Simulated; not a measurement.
Worked example: zone-centre phonon calculation of SrAg₂Ge₂ (I4/mmm, 5 atoms in the cell).

Method: LDA (PW92), harder PAW files (source: dft) made with PBE (plane waves).

```
Sr(AgGe)2
1.0
   -2.23120     2.23120     5.39766
    2.23120    -2.23120     5.39766
    2.23120     2.23120    -5.39766
Sr Ag Ge
1 2 2
Direct
  0.00000   0.00000   0.00000
  0.75000   0.25000   0.50000
  0.25000   0.75000   0.50000
  0.61306   0.61306   0.00000
  0.38694   0.38694   0.00000
```

Reference input (self-consistent single point, DFT, PBEsol, plane waves, harder PAW files (source: dft) made with PBE): basis.ecutwfc = 820 eV; kpoints.mp_grid.grid = 10 10 10; hamiltonian.xc = pbesol; hamiltonian.pseudopotentials = {kind: paw, source: dft}; scf.occupations.method = methfessel_paxton; scf.occupations.width = 0.136 eV. This run's input differs from it in these lines:

Input:
```diff
@@ -16,5 +16,5 @@
   mp_grid:
-    grid: [10, 10, 10]
+    grid: [6, 6, 6]
 hamiltonian:
-  xc: pbesol
+  xc: lda
   pseudopotentials:
@@ -26,6 +26,4 @@
     width: 0.136
-output:
-  forces: true
-  eigenvalues: true
-  stress: true
+phonons:
+  method: dfpt
```

The program printed (abridged):

```
SCF iter   1: F=—  HF=-26830.212701 eV  |F-HF|=—  |Δ(HF+E_count)|=         —  Δρ=9.62e-2  dr2=1.97e1  ethr=3.10e-3  ⟨swp⟩=8.7  Hψ=11153  notcnv=0
all-band conjugate gradients solve this SCF's bands
preconditioner: auto → Kerker (q_TF=auto, 2.575 Å⁻¹)
SCF iter   2: F=—  HF=-26827.342741 eV  |F-HF|=—  |Δ(HF+E_count)|=    2.87e0  S|Δr|=    0.00e0  Δρ=4.23e-2  dr2=5.05e0  ethr=3.10e-3  ⟨swp⟩=3.2  Hψ=4724  notcnv=0  defer=102
   [... lines left out ...]
SCF iter  12: F=—  HF=-26826.001465 eV  |F-HF|=—  |Δ(HF+E_count)|=  3.71e-10  S|Δr|=    0.00e0  Δρ=4.10e-7  dr2=2.34e-10  ethr=1.97e-12  ⟨swp⟩=2.7  Hψ=3969  notcnv=0  defer=100
SCF iter  13: F=—  HF=-26826.001465 eV  |F-HF|=—  |Δ(HF+E_count)|=  6.91e-11  S|Δr|=    0.00e0  Δρ=1.28e-7  dr2=2.22e-11  ethr=1.00e-12  ⟨swp⟩=2.2  Hψ=3046  notcnv=0  defer=100
SCF iter  14: F=-26826.001465 eV  HF=-26826.001465 eV  |F-HF|=1.09e-11  |Δ(HF+E_count)|=  1.09e-11  S|Δr|=    0.00e0  Δρ=2.18e-8  dr2=3.97e-13  ethr=1.00e-12  ⟨swp⟩=18.1  Hψ=15864  notcnv=0
SCF 1 converged in 14 iterations: F = -26826.001465 eV  dr2 = 3.97e-13
DFPT response loops at Γ: preconditioner auto → Kerker (q_TF=auto, 2.575 Å⁻¹) (partly filled bands, converged f_vac=0.000) …
Stability not checked (fill_not_monotonic)
Free energy (F): -26826.001465 eV
Internal energy: -26825.997339 eV  (E = F + TS)
E sigma→0 (E₀):  -26826.000433 eV
Entropy (-TS):   -0.004126 eV (-0.825 meV/atom)
Fermi energy:    12.612104 eV
   [... lines left out ...]
  ASR residual: 6.477e-5 → 0.000e0 eV/Å²; symmetrization residual: 7.490e-5 eV/Å²
  ASR residual per site (eV/Å²): 3.31e-5 6.48e-5 6.48e-5 5.49e-5 5.49e-5
  Γ frequencies (cm⁻¹): 0.00 0.00 0.00 47.31 47.31 77.14 100.49 100.49 101.41 134.29 142.77 142.77 146.07 146.07 216.99
  non-analytic LO–TO correction: not included (Born effective charges unavailable; polar crystals: no LO–TO splitting at Γ)
```

The run converged in 14 iterations. 

Summary of the result:
- Free energy E − TS (on the zero of these files): -26826.0015 eV
- Fermi level (on the code's own zero): 12.61 eV
- Zone-centre frequencies (cm⁻¹; negative means imaginary): 0, 0, 0, 47, 47, 77, 100, 100, 101, 134, 143, 143, 146, 146, 217

The starting cell comes from a database of computed structures (which also holds hypothetical and non-ambient phases and stackings), without a prior relaxation at this level.

Cost on one core of a shared machine: roughly 10 min.
